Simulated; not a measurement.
```yaml
crystal:
  lattice:
    - [4.04864, 0.00000, 0.00000]
    - [-2.02432, 3.50623, 0.00000]
    - [0.00000, 0.00000, 29.79014]
  atoms:
    - { symbol: Al, position: [0.00000, 0.00000, 0.00006] }
    - { symbol: As, position: [0.00000, 0.00000, 0.08358] }
    - { symbol: Al, position: [0.66667, 0.33333, 0.11129] }
    - { symbol: As, position: [0.66667, 0.33333, 0.19453] }
    - { symbol: Al, position: [0.33333, 0.66667, 0.22229] }
    - { symbol: As, position: [0.33333, 0.66667, 0.30556] }
    - { symbol: Al, position: [0.00000, 0.00000, 0.33333] }
    - { symbol: As, position: [0.00000, 0.00000, 0.41660] }
    - { symbol: Al, position: [0.66667, 0.33333, 0.44438] }
    - { symbol: As, position: [0.66667, 0.33333, 0.52765] }
    - { symbol: Al, position: [0.33333, 0.66667, 0.55541] }
    - { symbol: As, position: [0.33333, 0.66667, 0.63865] }
    - { symbol: Al, position: [0.00000, 0.00000, 0.66662] }
    - { symbol: As, position: [0.00000, 0.00000, 0.75015] }
    - { symbol: Al, position: [0.33333, 0.66667, 0.77786] }
    - { symbol: As, position: [0.33333, 0.66667, 0.86110] }
    - { symbol: Al, position: [0.66667, 0.33333, 0.88885] }
    - { symbol: As, position: [0.66667, 0.33333, 0.97208] }
```

All values below come from PBE (plane waves to 420 eV, PAW). Scalar-relativistic, without spin–orbit coupling; PBE gaps are too small against experiment. Its k-point mesh 9×9×2, Fermi–Dirac width 0.01 eV.

Which polytype is this, and how does it compare with the cubic form?

AlAs 9H (hccccchcc), stacking ACBACBABC, hexagonality 22 %, space group P3m1 (a stacking that need not occur in nature); +1.0 meV/atom against 3C, layer spacing over a = 0.8176 (ideal 0.8165).
